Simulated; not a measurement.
A structure of fcc Pd (1 1 1) on wurtzite AlN (0 0 1) (film strained to the substrate, started from cuts of the bulks and a machine-learned relaxation; slabs Al18N18 and Pd16, which can lie off the formulas) off equilibrium:

```xyz
52
Lattice="5.4218 0.0000 0.0124 2.7109 4.6954 0.0232 -0.1657 -1.5999 25.3092" Properties=species:S:1:pos:R:3 pbc="T T T"
Al     4.6050     1.8387     1.1018
Al     1.9270     0.2307     1.0813
Al     7.1608     3.0398     0.9188
Al     6.3592     1.6579     3.6496
Al     3.6533     0.0675     3.6180
Al     3.6228     3.2149     3.6328
N      4.5464     1.6545     3.0868
N      1.8389     0.0849     3.0727
N      7.2543     3.2087     3.0147
N      6.3511     1.6378     5.5439
N      3.6430     0.0626     5.5226
N      3.6316     3.1974     5.5348
Al     4.5379     1.6307     6.1550
Al     1.8311     0.0631     6.1376
Al     7.2524     3.1970     6.1801
Al     6.3445     1.6124     8.6667
Al     3.6264     0.0555     8.6552
Al     3.6364     3.1873     8.6713
N      4.5363     1.6216     8.0426
N      1.8259     0.0541     8.0220
N      7.2489     3.1864     8.0637
N      6.3432     1.5963    10.5537
N      3.6162     0.0443    10.5409
N      3.6330     3.1796    10.5600
Al     4.5320     1.6006    11.1621
Al     1.8205     0.0386    11.1930
Al     7.2353     3.1712    11.1656
Al     6.3253     1.6187    13.6936
Al     3.6539     0.0256    13.7088
Al     3.5890     3.0948    13.6663
N      4.5373     1.5794    13.0280
N      1.8160     0.0130    13.1005
N      7.2234     3.1591    13.0306
N      6.2308     1.7614    15.5827
N      3.9395     0.0286    15.5678
N      3.3027     2.6541    15.5028
Pd     4.6416     2.0441    16.8544
Pd     1.9635     2.3300    17.1204
Pd     2.9688    -0.1953    17.2324
Pd     0.4894    -0.1575    16.0881
Pd     1.8508     0.6044    19.5575
Pd     4.5949     0.6051    19.3600
Pd     3.2446     2.9595    19.4420
Pd     5.9283     2.9547    19.5741
Pd     4.5920    -0.9786    21.7949
Pd     1.8678    -1.0135    22.0065
Pd     5.9200     1.3322    21.8506
Pd     3.2533     1.3351    21.7739
Pd     4.6067     1.9731    24.4368
Pd     7.3332     2.1040    24.0072
Pd     3.1708    -0.3201    24.4594
Pd     5.9389    -0.3147    24.4724
```

Computed with PBE (plane waves to 420 eV, PAW). Scalar-relativistic, without spin–orbit coupling; the runs are not spin-polarised. Its k-point mesh 6×6×1, Fermi–Dirac width 0.05 eV.

Task: What forces act on the atoms (eV/Å, in the order given), and what is the pressure?

Result: 
| atom | Fx | Fy | Fz |
|---|---|---|---|
| Al1 | 0.014 | -0.177 | 0.304 |
| Al2 | -0.115 | -0.137 | 0.268 |
| Al3 | 0.067 | 0.092 | 0.485 |
| Al4 | -0.030 | -0.036 | 0.191 |
| Al5 | -0.002 | 0.053 | 0.255 |
| Al6 | 0.048 | 0.010 | 0.249 |
| N7 | 0.063 | 0.079 | -1.318 |
| N8 | 0.024 | 0.142 | -1.319 |
| N9 | -0.001 | -0.007 | -1.124 |
| N10 | 0.011 | 0.020 | 0.103 |
| N11 | 0.017 | -0.010 | 0.074 |
| N12 | -0.029 | 0.031 | 0.080 |
| Al13 | 0.016 | 0.002 | -0.287 |
| Al14 | -0.008 | 0.009 | -0.268 |
| Al15 | -0.003 | -0.007 | -0.263 |
| Al16 | 0.008 | -0.008 | -0.181 |
| Al17 | -0.006 | -0.011 | -0.167 |
| Al18 | -0.007 | -0.002 | -0.188 |
| N19 | -0.004 | 0.002 | 0.216 |
| N20 | 0.005 | 0.003 | 0.200 |
| N21 | -0.004 | 0.000 | 0.222 |
| N22 | -0.014 | 0.023 | 0.186 |
| N23 | 0.040 | 0.000 | 0.159 |
| N24 | -0.016 | -0.049 | 0.195 |
| Al25 | 0.023 | -0.022 | -0.351 |
| Al26 | 0.027 | -0.012 | -0.265 |
| Al27 | -0.007 | 0.020 | -0.301 |
| Al28 | 0.106 | -0.077 | -0.398 |
| Al29 | -0.198 | -0.007 | -0.397 |
| Al30 | -0.015 | 0.140 | -0.324 |
| N31 | 0.043 | 0.017 | 0.519 |
| N32 | 0.114 | 0.012 | 0.459 |
| N33 | 0.026 | 0.008 | 0.499 |
| N34 | -0.536 | -0.355 | 0.916 |
| N35 | -0.217 | 0.067 | 0.374 |
| N36 | 0.231 | 0.460 | 0.967 |
| Pd37 | 0.135 | 0.461 | -0.238 |
| Pd38 | 0.110 | -0.524 | -0.375 |
| Pd39 | 0.071 | -0.080 | -0.016 |
| Pd40 | -0.053 | -0.001 | -0.089 |
| Pd41 | 0.012 | -0.089 | -0.420 |
| Pd42 | 0.079 | 0.008 | 0.171 |
| Pd43 | -0.030 | -0.018 | -0.145 |
| Pd44 | -0.006 | -0.106 | -0.410 |
| Pd45 | 0.001 | 0.093 | 0.053 |
| Pd46 | 0.024 | 0.053 | -0.076 |
| Pd47 | -0.046 | -0.054 | 0.148 |
| Pd48 | 0.046 | -0.020 | 0.180 |
| Pd49 | -0.075 | 0.100 | 0.276 |
| Pd50 | 0.040 | 0.029 | 0.365 |
| Pd51 | -0.023 | -0.049 | 0.342 |
| Pd52 | 0.043 | -0.074 | 0.464 |

Pressure: 1.49 GPa.
